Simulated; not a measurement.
Run on a (001) slab of SiC (cut from a parent of space group no. 216; 12 atoms in the cell): self-consistent single point

Method: PBE, PAW files (plane waves).

This input was run:

Input:
```yaml
crystal:
  lattice:
    - [3.141234, 0.000000, 0.000000]
    - [-3.141234, 3.141234, 0.000000]
    - [0.000000, 0.000000, 27.973500]
  atoms:
    - { symbol: C, position: [0.000000, 0.000000, 0.402720] }
    - { symbol: C, position: [1.000000, 0.500000, 0.324897] }
    - { symbol: C, position: [0.000000, 0.000000, 0.558368] }
    - { symbol: C, position: [1.000000, 0.500000, 0.480544] }
    - { symbol: C, position: [0.000000, 0.000000, 0.714015] }
    - { symbol: C, position: [1.000000, 0.500000, 0.636191] }
    - { symbol: Si, position: [0.500000, 0.500000, 0.363809] }
    - { symbol: Si, position: [0.500000, 0.000000, 0.285985] }
    - { symbol: Si, position: [0.500000, 0.500000, 0.519456] }
    - { symbol: Si, position: [0.500000, 0.000000, 0.441632] }
    - { symbol: Si, position: [0.500000, 0.500000, 0.675103] }
    - { symbol: Si, position: [0.500000, 0.000000, 0.597280] }
basis:
  ecutwfc: 420.0
kpoints:
  mp_grid: { grid: [12, 12, 1] }
hamiltonian:
  xc: pbe
  pseudopotentials: { paw: { folder: ./paw }, kind: paw }
efield:
  axis: 3
  dipole_correction: true
scf:
  occupations: { method: cold, width: 0.1 }
output:
  forces: true
  eigenvalues: true
```

Output, abridged:

```
WARN dft: RAYON_NUM_THREADS=1 ignored (pool sized by the plan → 1); use --threads N
Pseudopotentials: kind: paw
Pseudopotential: C, paw, valence charge 4
Pseudopotential: Si, paw, valence charge 4
Crystal: 12 atoms, lattice volume = 276.024 Å³
Basis set: ecut = 420 eV, 5453 PW (Γ), exchange–correlation on 48×60×384 points (8 copies of the dense FFT grid, shifted against one another)
Bands: 36, of which v1, the nominal top of the filled ones, is band 24 counted from 1 (23 counted from 0)
Symmetry: 4 space group operations
Space group: Pmm2 (ITA 25), of the structure as read, at distance tolerance 6.5e-5 Å
k-points: 49 of 144
Initial density: superposition of atomic densities (neutral atoms: chi_scale 0, normalization atom)
Initial wavefunctions: pseudopotential atomic-orbital guess
Eigensolver: davidson
Functional: x = pbe(κ = 0.804, μ = 0.2195149727645171), c = pbe(β = 0.06672455060314922)
SCF iter   1: F=—  HF=-5326.736895 eV  |F-HF|=—  |Δ(HF+E_count)|=         —  Δρ=9.77e-2  dr2=8.25e1  ethr=3.10e-3  p=0.000 e·Å  D=1.89e-8 V/Å  ΔV_dip=-0.00 eV  dr2_dipole=4.44e1  V_vac-E_F(+/−)=7.97/7.97 eV  ⟨swp⟩=8.7  Hψ=11882  notcnv=0  defer=115
all-band conjugate gradients solve this SCF's bands
efield: sawtooth ramp at fractional position 0.9500 (placed from the atoms, in the widest stretch of the axis that holds none …
preconditioner: auto → LDOS
SCF iter   2: F=—  HF=-5325.671269 eV  |F-HF|=—  |Δ(HF+E_count)|=    1.07e0  S|Δr|=    0.00e0  Δρ=9.31e-2  dr2=2.93e1  ethr=3.10e-3  p=-0.067 e·Å  D=-4.41e-2 V/Å  ΔV_dip=1.23 eV  dr2_dipole=1.10e-1  V_vac-E_F(+/−)=7.78/6.55 eV  ⟨swp⟩=5.8  Hψ=6469  [...]
SCF iter   3: F=—  HF=-5317.081375 eV  |F-HF|=—  |Δ(HF+E_count)|=    8.59e0  S|Δr|=    0.00e0  Δρ=1.82e-2  dr2=5.63e0  ethr=3.10e-3  p=-0.174 e·Å  D=-1.14e-1 V/Å  ΔV_dip=3.19 eV  dr2_dipole=4.54e0  V_vac-E_F(+/−)=7.82/4.64 eV  ⟨swp⟩=4.6  Hψ=5368  [...]
SCF iter   4: F=—  HF=-5316.810670 eV  |F-HF|=—  |Δ(HF+E_count)|=   2.71e-1  S|Δr|=    0.00e0  Δρ=7.44e-3  dr2=5.28e-1  ethr=3.10e-3  p=-0.115 e·Å  D=-7.51e-2 V/Å  ΔV_dip=2.10 eV  dr2_dipole=3.95e-2  V_vac-E_F(+/−)=7.76/5.66 eV  ⟨swp⟩=3.3  Hψ=3325  [...]
SCF iter   5: F=—  HF=-5316.812015 eV  |F-HF|=—  |Δ(HF+E_count)|=   1.34e-3  S|Δr|=    0.00e0  Δρ=7.25e-3  dr2=5.83e-1  ethr=1.10e-3  p=-0.124 e·Å  D=-8.13e-2 V/Å  ΔV_dip=2.27 eV  dr2_dipole=3.51e-1  V_vac-E_F(+/−)=7.65/5.38 eV  ⟨swp⟩=3.2  Hψ=2835  [...]
SCF iter   6: F=—  HF=-5316.763658 eV  |F-HF|=—  |Δ(HF+E_count)|=   4.84e-2  S|Δr|=    0.00e0  Δρ=3.43e-3  dr2=1.11e-1  ethr=1.10e-3  p=-0.104 e·Å  D=-6.85e-2 V/Å  ΔV_dip=1.92 eV  dr2_dipole=1.61e-2  V_vac-E_F(+/−)=7.56/5.64 eV  ⟨swp⟩=2.8  Hψ=2703  [...]
SCF iter   7: F=—  HF=-5316.755958 eV  |F-HF|=—  |Δ(HF+E_count)|=   7.70e-3  S|Δr|=    0.00e0  Δρ=2.25e-3  dr2=5.61e-2  ethr=2.30e-4  p=-0.095 e·Å  D=-6.25e-2 V/Å  ΔV_dip=1.75 eV  dr2_dipole=1.04e-2  V_vac-E_F(+/−)=7.45/5.70 eV  ⟨swp⟩=2.5  Hψ=2549  [...]
SCF iter   8: F=—  HF=-5316.749372 eV  |F-HF|=—  |Δ(HF+E_count)|=   6.59e-3  S|Δr|=    0.00e0  Δρ=7.61e-4  dr2=4.98e-3  ethr=1.17e-4  p=-0.091 e·Å  D=-5.98e-2 V/Å  ΔV_dip=1.67 eV  dr2_dipole=2.46e-3  V_vac-E_F(+/−)=7.32/5.65 eV  ⟨swp⟩=2.1  Hψ=1919  [...]
SCF iter   9: F=—  HF=-5316.749184 eV  |F-HF|=—  |Δ(HF+E_count)|=   1.88e-4  S|Δr|=    0.00e0  Δρ=2.72e-4  dr2=4.31e-4  ethr=1.04e-5  p=-0.088 e·Å  D=-5.77e-2 V/Å  ΔV_dip=1.61 eV  dr2_dipole=1.96e-4  V_vac-E_F(+/−)=7.28/5.67 eV  ⟨swp⟩=2.3  Hψ=2483  [...]
SCF iter  10: F=—  HF=-5316.749257 eV  |F-HF|=—  |Δ(HF+E_count)|=   7.32e-5  S|Δr|=    0.00e0  Δρ=1.12e-4  dr2=6.36e-5  ethr=8.98e-7  p=-0.087 e·Å  D=-5.73e-2 V/Å  ΔV_dip=1.60 eV  dr2_dipole=6.10e-6  V_vac-E_F(+/−)=7.28/5.67 eV  ⟨swp⟩=2.2  Hψ=2621  [...]
SCF iter  11: F=—  HF=-5316.749332 eV  |F-HF|=—  |Δ(HF+E_count)|=   7.50e-5  S|Δr|=    0.00e0  Δρ=4.17e-5  dr2=8.89e-6  ethr=1.32e-7  p=-0.087 e·Å  D=-5.71e-2 V/Å  ΔV_dip=1.60 eV  dr2_dipole=3.24e-8  V_vac-E_F(+/−)=7.27/5.68 eV  ⟨swp⟩=2.3  Hψ=2894  [...]
SCF iter  12: F=—  HF=-5316.749335 eV  |F-HF|=—  |Δ(HF+E_count)|=   3.02e-6  S|Δr|=    0.00e0  Δρ=1.76e-5  dr2=4.41e-6  ethr=1.85e-8  p=-0.087 e·Å  D=-5.70e-2 V/Å  ΔV_dip=1.59 eV  dr2_dipole=2.17e-6  V_vac-E_F(+/−)=7.27/5.68 eV  ⟨swp⟩=2.4  Hψ=2764  [...]
SCF iter  13: F=—  HF=-5316.749336 eV  |F-HF|=—  |Δ(HF+E_count)|=   6.71e-7  S|Δr|=    0.00e0  Δρ=9.58e-6  dr2=1.22e-6  ethr=9.18e-9  p=-0.087 e·Å  D=-5.70e-2 V/Å  ΔV_dip=1.59 eV  dr2_dipole=4.71e-7  V_vac-E_F(+/−)=7.27/5.68 eV  ⟨swp⟩=1.5  Hψ=1854  [...]
SCF iter  14: F=-5316.749336 eV  HF=-5316.749336 eV  |F-HF|=4.55e-8  |Δ(HF+E_count)|=   1.32e-7  S|Δr|=    0.00e0  Δρ=3.79e-6  dr2=7.51e-8  ethr=2.08e-10  p=-0.087 e·Å  D=-5.69e-2 V/Å  ΔV_dip=1.59 eV  dr2_dipole=4.64e-10  V_vac-E_F(+/−)=7.27/5.68 eV [...]
SCF 1 converged in 14 iterations: F = -5316.749336 eV  dr2 = 7.51e-8
SCF converged after 14 iterations
Stability not checked (fill_not_monotonic)
Free energy (F): -5316.749336 eV
Harris-Foulkes:  -5316.749336 eV  (|F-HF|=4.55e-8)
Internal energy: -5316.751965 eV  (E = F + TS)
E sigma→0 (E₀):  -5316.750212 eV
Entropy (-TS):   0.002629 eV (0.219 meV/atom)
Fermi energy:    1.040053 eV
Dipole field:    D = -0.056921 V/Å  (p = -0.086827 e·Å, saw-weighted, corrected)
Work function:   Φ+ = 7.2686 eV   Φ− = 5.6764 eV
Levels:          The Fermi level and band energies are counted from a zero that moves with the ramp; work functions are not
--- Per-component energies (eV) ---
  E_band       = -238.765291
  E_kinetic    = 770.955523
  E_local      = -28357.646274  (includes V_loc(G=0)·N_el)
  E_nonlocal   = 271.053615
  E_hartree    = 13883.873454
  E_xc         = -622.759715
  E_vxc        = -637.097319  (∫ρ·V_xc dr)
  E_paw        = -3667.432213  (= ΣΔE_a)
  E_vpaw       = -53.771639  (= ΣTr[D̂ρ^β])
  E_aug_tail   = 0.000327  (compensation charges beyond the density's cutoff)
  E_efield     = 0.002471  (sawtooth field / dipole correction)
  E_vefield    = 0.004942  (∫n·V_field dr)
  E_ewald      = 12405.200847
  E_smearing   = 0.002629  (= −TS)
  E_closure    = -0.000000  (closes the sum)
  Σ components = -5316.749336   (vs F -5316.749336, Δ=0.00e0)
--- Forces (eV/Å), atoms counted from 1 ---
  atom   1  C      0.00000000     0.00000000    -0.04378552
  atom   2  C      0.00000000     0.00000000     0.37502601
  atom   3  C      0.00000000     0.00000000    -0.09114707
  atom   4  C      0.00000000     0.00000000    -0.03423761
  atom   5  C      0.00000000     0.00000000    -2.06802018
  atom   6  C      0.00000000     0.00000000    -0.32217476
  atom   7  Si     0.00000000     0.00000000     0.00798190
  atom   8  Si     0.00000000     0.00000000    -0.24680898
  atom   9  Si     0.00000000     0.00000000     0.02700483
  atom  10  Si     0.00000000     0.00000000     0.00238877
  atom  11  Si     0.00000000     0.00000000     2.00493750
  atom  12  Si     0.00000000     0.00000000     0.38876398
  max |Σ_I F_I| component: 7.11e-5 eV/Å
--- Band table (eV; the first three rows and the last of 49) ---
  k-point 0: bands = ["-14.5096", "-13.9736", "-13.1485", "-12.0730", "-10.8129", "-9.2554", "-6.7492", "-5.2666", "-3.6172", "-2.6849", "-2.6816", "-2.2555", "-2.2385", "-2.0393", "-1.6205", "-1.5733", "-0.8552", "-0.7634", "-0.6237", "-0.0854", [...]
  k-point 1: bands = ["-14.4235", "-13.8896", "-13.0685", "-12.0004", "-10.7553", "-9.1971", "-6.7245", "-5.3275", "-3.8537", "-3.1164", "-2.7083", "-2.6174", "-2.3736", "-2.1798", "-1.7680", "-1.5251", "-1.2568", "-0.7328", "-0.7107", "-0.2357", [...]
  k-point 2: bands = ["-14.1669", "-13.6400", "-12.8326", "-11.7906", "-10.6014", "-9.0399", "-6.7058", "-5.6485", "-4.6128", "-3.9353", "-3.5485", "-3.0354", "-2.4287", "-2.2863", "-2.0089", "-1.9062", "-1.3879", "-1.0698", "-0.6813", "-0.6523", [...]
  k-point 48: bands = ["-11.6861", "-11.6832", "-11.4215", "-11.4011", "-11.2410", "-9.9422", "-7.5539", "-7.4622", "-6.5594", "-6.3890", "-5.2300", "-4.3994", "-3.0906", "-2.9426", "-1.5253", "-1.4352", "-0.8574", "-0.8519", "-0.7892", "-0.7687", [...]
```

The run converged in 14 iterations.

The starting cell comes from a database of computed structures (which also holds hypothetical and non-ambient phases and stackings), without a prior relaxation at this level. The slab is cut from that crystal, and its faces are unrelaxed. Its lattice was rescaled in the plane by a random factor within 2.5 % of one. Spin polarisation is off, though cut faces can carry moments; the slab shows no gap. Forces in this geometry exceed 1 eV/Å.

Cost on one core of a shared machine: roughly 30 s.
